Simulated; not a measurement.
Start of a relaxation of (AlSb)7/(MgSe)7 zinc blende (110) superlattice on AlSb (MgSe held in this type, which need not be the stable form) (the substrate's cell is 0.1 % off cubic on its mesh, so the two in-plane strains differ):

```
CELL_PARAMETERS angstrom
      4.40354     0.00000     0.00000
      0.00000     6.21988     0.00000
      0.00000     0.00000    29.85751
ATOMIC_POSITIONS crystal
  Al 0.00000 0.00000 0.00000
  Sb 0.50000 0.25000 0.00000
  Al 0.50000 0.50000 0.07374
  Sb 0.00000 0.75000 0.07374
  Al 0.00000 0.00000 0.14749
  Sb 0.50000 0.25000 0.14749
  Al 0.50000 0.50000 0.22123
  Sb 0.00000 0.75000 0.22123
  Al 0.00000 0.00000 0.29497
  Sb 0.50000 0.25000 0.29497
  Al 0.50000 0.50000 0.36871
  Sb 0.00000 0.75000 0.36871
  Al 0.00000 0.00000 0.44246
  Sb 0.50000 0.25000 0.44246
  Mg 0.50000 0.50000 0.51388
  Se 0.00000 0.75000 0.51388
  Mg 0.00000 0.00000 0.58300
  Se 0.50000 0.25000 0.58300
  Mg 0.50000 0.50000 0.65211
  Se 0.00000 0.75000 0.65211
  Mg 0.00000 0.00000 0.72123
  Se 0.50000 0.25000 0.72123
  Mg 0.50000 0.50000 0.79034
  Se 0.00000 0.75000 0.79034
  Mg 0.00000 0.00000 0.85946
  Se 0.50000 0.25000 0.85946
  Mg 0.50000 0.50000 0.92857
  Se 0.00000 0.75000 0.92857
```

The numbers are results of PBE (plane waves to 420 eV, PAW), not measurements. Scalar-relativistic, without spin–orbit coupling. Its k-point mesh 6×4×1, Fermi–Dirac width 0.01 eV.

Held fixed: cell quantities a, b, angles; free forces relaxed under 0.02 eV/Å.

Problem. What does it relax into, and how much energy is released?

Solution. The energy falls by 0.351 eV, and the end has space group Pmm2, which the start had and the run cannot lower.

```
CELL_PARAMETERS angstrom
      4.40354     0.00000     0.00000
      0.00000     6.21988     0.00000
      0.00000     0.00000    29.81610
ATOMIC_POSITIONS crystal
  Al 0.00000 0.98057 0.00081
  Sb 0.50000 0.22663 0.99932
  Al 0.50000 0.46508 0.07398
  Sb 0.00000 0.71661 0.07282
  Al 0.00000 0.96776 0.14700
  Sb 0.50000 0.21770 0.14780
  Al 0.50000 0.46823 0.22123
  Sb 0.00000 0.71834 0.22123
  Al 0.00000 0.96776 0.29546
  Sb 0.50000 0.21770 0.29465
  Al 0.50000 0.46508 0.36847
  Sb 0.00000 0.71661 0.36964
  Al 0.00000 0.98057 0.44165
  Sb 0.50000 0.22663 0.44313
  Mg 0.50000 0.52585 0.51367
  Se 0.00000 0.76930 0.51347
  Mg 0.00000 0.03948 0.58235
  Se 0.50000 0.27551 0.58419
  Mg 0.50000 0.53775 0.65252
  Se 0.00000 0.77768 0.65158
  Mg 0.00000 0.03692 0.72123
  Se 0.50000 0.27666 0.72123
  Mg 0.50000 0.53775 0.78993
  Se 0.00000 0.77768 0.79087
  Mg 0.00000 0.03948 0.86010
  Se 0.50000 0.27551 0.85826
  Mg 0.50000 0.52585 0.92879
  Se 0.00000 0.76930 0.92899
```
